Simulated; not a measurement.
Cubic perovskite PbTiO3 (cubic high-temperature phase): bulk modulus B0 by level of theory

No measured value is used here.

| level (code) | value (GPa) | cell (Å³/atom) |
|---|---|---|
| LDA | 206 | 11.72 |
| PBE | 173 | 12.48 |
| revPBE | 163 | 12.71 |
| RPBE | 159 | 12.80 |
| PBE-D4 | 180 | 12.27 |
| PBEsol-D3(BJ) | 199 | 11.82 |
| rVV10 | 176 | 12.60 |
| r²SCAN | 193 | 12.19 |
| r²SCAN+SOC | 192 | 12.18 |
| r²SCAN+rVV10 | 198 | 12.08 |
| HSE06 | 197 | 12.07 |
| PBE0 | 199 | 12.07 |

Density-functional levels without +SOC have no spin–orbit coupling. LDA, PBE, revPBE, RPBE, PBE-D4, PBEsol-D3(BJ), rVV10, r²SCAN, r²SCAN+SOC, r²SCAN+rVV10, HSE06, PBE0: the relaxation could not lower the start's symmetry, so the cell can be a saddle point above a distorted one. Each level is taken at its own relaxed cell. Cutoffs and k meshes differ between the levels. The program's density-functional and Hartree–Fock values are scalar-relativistic unless marked +SOC, with PAW data made under PBE.

The program is a code for electronic structure.
